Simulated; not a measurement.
# Effect of Sb → Bi on Sb2Te3

Base system: Sb$_{2}$Te$_{3}$ in the Bi2Te3 type structure (space group R-3m, No. 166; a = 4.276 Å, c = 29.825 Å (hexagonal axes)).

One thing is altered: full substitution Sb → Bi; the structure is relaxed again.

All numbers come from an electronic-structure code, PBE-D3(BJ), PAW, cutoff 420 eV, spin-orbit coupling left out. k-mesh 9×9×9 (Γ-centred); smearing 0.05 eV (Fermi–Dirac).

```tsv
quantity	base	changed	shift
volume per atom	31.49 Å³	33.66 Å³	+2.17 Å³
lattice parameter a	4.276 Å	4.387 Å	+0.111 Å
c/a ratio	6.975	6.903	-0.072
space group	R-3m (No. 166)	R-3m (No. 166)	–
shortest interatomic distance	3.005 Å	3.068 Å	+0.063 Å
band gap (uncertain: the edges found look like a band crossing or inverted bands; the base alone)	0.09 eV	0.26 eV	+0.177 eV
```

Final structure:

```yaml
crystal:
  lattice:
    - [2.19361, 1.26648, 10.09514]
    - [-2.19361, 1.26648, 10.09514]
    - [0.00000, -2.53297, 10.09514]
  atoms:
    - { symbol: Bi, position: [0.40015, 0.40015, 0.40015] }
    - { symbol: Bi, position: [0.59985, 0.59985, 0.59985] }
    - { symbol: Te, position: [0.00000, 0.00000, 0.00000] }
    - { symbol: Te, position: [0.20935, 0.20935, 0.20935] }
    - { symbol: Te, position: [0.79065, 0.79065, 0.79065] }
```

Cost of the whole job for the changed cell (relaxation, final SCF and bands): very roughly 2.7 core-minutes.

Spin-orbit coupling, missing from the scalar runs, can matter with Bi, Sb and Te. Whether these cells are dynamically stable was not tested. The zero or small gap of Bi2Te3 and Sb2Te3 can change with the level of theory.
